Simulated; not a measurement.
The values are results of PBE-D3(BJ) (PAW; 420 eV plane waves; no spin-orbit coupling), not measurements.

One of the cells below gave these results:

The pressure (mean of the normal stresses, compression positive) comes out as -2.6 GPa and the band gap comes out as 0.44 eV. The gap character is indirect, k = (0.083, 0.083, 0) in the run's primitive reciprocal basis → M.

Cell A:

```xyz
4
Lattice="3.8835 0.0000 0.0000 0.0000 3.8835 0.0000 0.0000 0.0000 4.7185" Properties=species:S:1:pos:R:3 pbc="T T T"
Sn     1.9418     0.0000     1.1423
Sn     0.0000     1.9418     3.5762
O      0.0000     0.0000     0.0000
O      1.9418     1.9418     0.0000
```

Cell B:

```xyz
4
Lattice="4.0554 0.0000 0.0000 0.0000 4.0554 0.0000 0.0000 0.0000 5.0294" Properties=species:S:1:pos:R:3 pbc="T T T"
Sn     2.0277     0.0000     1.0967
Sn     0.0000     2.0277     3.9326
O      0.0000     0.0000     0.0000
O      2.0277     2.0277     0.0000
```

Cell C:

```xyz
4
Lattice="3.9127 0.0000 0.0000 0.0000 3.9127 0.0000 0.0000 0.0000 4.8524" Properties=species:S:1:pos:R:3 pbc="T T T"
Sn     1.9563     0.0000     1.1390
Sn     0.0000     1.9563     3.7134
O      0.0000     0.0000     0.0000
O      1.9563     1.9563     0.0000
```

Q: Which cell is it?

A: Cell C, which is SnO in the litharge type structure (space group P4/nmm, No. 129; layered, stacked along the Cartesian z axis) after the change isotropic strain +1.97 %. The others: cell A has pressure -1.3 GPa and band gap 0.18 eV; cell B has pressure -5.7 GPa and band gap 1.14 eV.

No phonon test of stability was made. The final runs are not spin-polarised. The zero or small gap of SnO may open or grow at a better level of theory.
